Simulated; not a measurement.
Starting structure for the (0001) surface of alpha quartz in its 1x1 cell (cut with top plane Si, bottom plane Si), relaxed from an ideal cut (the real face may reconstruct), outermost plane spacing 0.71 Å in the ideal cut (one of several cuts of this face), with 1 Si a cell over the bulk's ratio, from a spin-polarised start.

```yaml
crystal:
  lattice:
    - [5.02113, 0.00000, 0.00000]
    - [-2.51056, 4.34842, 0.00000]
    - [0.00000, 0.00000, 27.50000]
  atoms:
    - { symbol: Si, position: [0.47661, 0.47661, 0.29965] }
    - { symbol: O, position: [0.15890, 0.41449, 0.32531] }
    - { symbol: O, position: [0.74440, 0.58551, 0.34078] }
    - { symbol: Si, position: [0.00000, 0.52339, 0.36644] }
    - { symbol: O, position: [0.25560, 0.84110, 0.39209] }
    - { symbol: O, position: [0.84110, 0.25560, 0.40757] }
    - { symbol: Si, position: [0.52339, 0.00000, 0.43322] }
    - { symbol: O, position: [0.58551, 0.74440, 0.45887] }
    - { symbol: O, position: [0.41449, 0.15890, 0.47435] }
    - { symbol: Si, position: [0.47661, 0.47661, 0.50000] }
    - { symbol: O, position: [0.15890, 0.41449, 0.52565] }
    - { symbol: O, position: [0.74440, 0.58551, 0.54113] }
    - { symbol: Si, position: [0.00000, 0.52339, 0.56678] }
    - { symbol: O, position: [0.25560, 0.84110, 0.59243] }
    - { symbol: O, position: [0.84110, 0.25560, 0.60791] }
    - { symbol: Si, position: [0.52339, 0.00000, 0.63356] }
    - { symbol: O, position: [0.58551, 0.74440, 0.65922] }
    - { symbol: O, position: [0.41449, 0.15890, 0.67469] }
    - { symbol: Si, position: [0.47661, 0.47661, 0.70035] }
```

Method: PBE (plane waves to 420 eV, PAW).

Slab: 19 atoms, O12Si7, 11.0 Å thick at the start; k 6x6x1, smearing 0.025 eV, dipole-corrected; all atoms relaxed; start symmetry kept, larger cells not searched; spin-polarised from one start with parallel moments (other orders not tried), no spin-orbit, no U.

### Question
Which atoms move most when this structure relaxes, how far, and what energy is gained?

### Answer
the energy falls by 0.22 eV. The run ends with a moment of 0.0 μB a cell. Moves over a fifth of the largest (Å, atoms counted from 1):

```tsv
atom	Δx	Δy	Δz
Si1	0.07	-0.28	0.01
Si19	-0.28	-0.07	-0.01
O3	-0.03	-0.05	0.06
O17	-0.03	-0.05	-0.06
O2	0.00	0.07	-0.02
O18	0.06	0.04	0.02
```

Path of the relaxation:

```tsv
step	E − E_final (eV)	largest force component (eV/Å)
1	0.224	1.958
2	0.117	1.212
3	0.036	0.190
4	0.013	0.169
5	0.004	0.129
6	0.000	0.053
7	0.000	0.011
8	0.000	0.011
```
